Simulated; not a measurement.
## H on the 1x1 (111) surface of fcc Pd, one in a 2x2 cell, started at the site 'hollow Pd-Pd-Pd over Pd at depth 4.5 Å'

These are PBE (plane waves to 420 eV, PAW) values and carry that method's errors.

Slab: 17 atoms, 6.8 Å thick at the start under the adsorbate (thin: gaps and levels are the slab's own); k 6x6x1, smearing 0.1 eV, dipole-corrected; 8 atoms held, the rest relaxed; start symmetry kept, larger cells not searched; no spin, no spin-orbit, no U, no dispersion correction. At the end it is bonded to 3 Pd. In PBE it is, or lies within 0.03 eV of, the lowest of the starts that converged.

```
Item                                                                                                                       Value
--------------------------------------------------------------------------------------  ----------------------------------------
adsorption energy against ½ H2(g)                                                                                       -0.62 eV
work function of the top face                                                                                            5.32 eV
change of the work function                                                                                             0.083 eV
change of the step from the bottom to the top vacuum level, against the clean slab                                      0.085 eV
energy released by relaxation                                                                                           0.016 eV
height of the binding atom over the mean of the host atoms within 0.3 Å of the top one                                   0.794 Å
nearest host atoms of the binding atom                                                  Pd at 1.81 Å, Pd at 1.81 Å, Pd at 1.81 Å
largest move of a host atom                                                                                               0.04 Å
cost                                                                                                      roughly 3 core-minutes
```

A negative adsorption energy means that the adsorbate is more stable on the surface than in its reference.
